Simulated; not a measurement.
## ZnCu2SnS4, response to strain

The parent structure is ZnCu2SnS4 (space group I-4, No. 82; a = 5.3737 Å, c = 10.7548 Å).

Strains are applied to the cell and any free atomic positions relax.

All numbers come from PBEsol, scalar-relativistic without spin-orbit coupling.

Notes on the quantities. pressure: mean of the normal stresses, compression positive; energy relative to the base: free energy F.

```json
[
 {"variant": "base", "pressure": "0.0 GPa", "energy relative to the base": "0 meV/atom", "shortest interatomic distance": "2.271 Å"},
 {"variant": "isotropic strain +0.75 %", "pressure": "-1.7 GPa", "energy relative to the base": "+2.4 meV/atom", "shortest interatomic distance": "2.289 Å"},
 {"variant": "isotropic strain +1.50 %", "pressure": "-3.2 GPa", "energy relative to the base": "+9.3 meV/atom", "shortest interatomic distance": "2.308 Å"},
 {"variant": "isotropic strain +2.25 %", "pressure": "-4.5 GPa", "energy relative to the base": "+20 meV/atom", "shortest interatomic distance": "2.326 Å"},
 {"variant": "isotropic strain +3.00 %", "pressure": "-5.7 GPa", "energy relative to the base": "+35 meV/atom", "shortest interatomic distance": "2.344 Å"}
]
```

Stability against distortions was not tested. The final runs are not spin-polarised.
